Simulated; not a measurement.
# Element substitutions in PbF2

The parent structure is PbF₂ in the fluorite structure (space group Fm-3m, No. 225; a = 6.001 Å).

Each row replaces one element on all its sites; cell and atoms are relaxed.

All numbers come from Kohn–Sham DFT with the PBE functional, run with PAW and 420 eV plane waves, no spin-orbit coupling.

```json
[
 {"change": "base", "shortest interatomic distance": "2.598 Å", "density": "7.54 g/cm³"},
 {"change": "Pb → Si", "shortest interatomic distance": "2.356 Å", "density": "2.73 g/cm³"},
 {"change": "Pb → Se", "shortest interatomic distance": "2.432 Å", "density": "4.39 g/cm³"},
 {"change": "Pb → Pd", "shortest interatomic distance": "2.334 Å", "density": "6.13 g/cm³"}
]
```

The magnetic state is the one reached from the starting moments; the real material's order can differ, and small cells can't hold many antiferromagnetic ones. No phonon test of stability was made. As relaxed here, SiF2, SeF2 and PdF2 are hypothetical phases, not in the database extracts checked. No Hubbard U is applied, and correlation can decide whether such a compound is a metal. Spin-polarised in the final run: PdF2; the other runs are not.
